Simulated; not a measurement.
Take Sn in the diamond structure (space group Fd-3m, No. 227; a = 6.656 Å; relaxed with 0.1 eV smearing) as the base. Axes: x, y, z lie along the cube axes.

Calculations: PBE, no spin-orbit coupling.

It is then changed as follows: biaxial strain +2.08 %, plane normal [111], relaxed out of plane (Cartesian); in-plane vectors clamped, the third vector and the atoms free.

Predict the new energy relative to the base and ratio −ε⊥/ε∥.

The energy grows by 7.4 meV/atom; the ratio −ε⊥/ε∥ is 0.54.

Stability against distortions was not tested.
